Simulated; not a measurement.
Consider interstitial K in bixbyite In2O3, charge state +1. The step: several atoms move together, K the farthest; the atom moves 3.21 Å along (-0.18, -0.18, -0.18) of the unit cell; the moving atom starts with neighbours 3 In at 2.70, In at 2.99; 3 O at 2.43, 3 O at 2.63 Å and ends with 3 In at 2.70, In at 2.99; 3 O at 2.43, 3 O at 2.63 Å. A PBE band (plane-wave PAW, one k-point at (0.250, 0.250, 0.250), 80 host sites, 43 SCF runs with any check of the saddle's order, static, no finite-size correction) gives a forward barrier of 0.35 eV. The program found a first-order saddle point. The charge state is imposed; whether it is stable for some Fermi level was not computed. Sites that were not tried may lie lower.

Single points at the band's start and saddle point can refine it. Rough cost of one point, in units of the band's mean SCF on the same machine:

| Level | Cost of one point |
|---|---|
| PBE, a 2×2×2 k-point mesh shifted by half a step | about 4 |
| r2SCAN at 500 eV, one k-point at (0.250, 0.250, 0.250) | under 2 |

Problem. Which of these move the barrier by more than 0.1 eV, and how far does each move it?

Solution. Not one does. PBE, a 2×2×2 k-point mesh shifted by half a step: 0.00 eV; r2SCAN at 500 eV, one k-point at (0.250, 0.250, 0.250): +0.04 eV. Each functional is compared with PBE at the same k-points.

The program is an electronic-structure code.
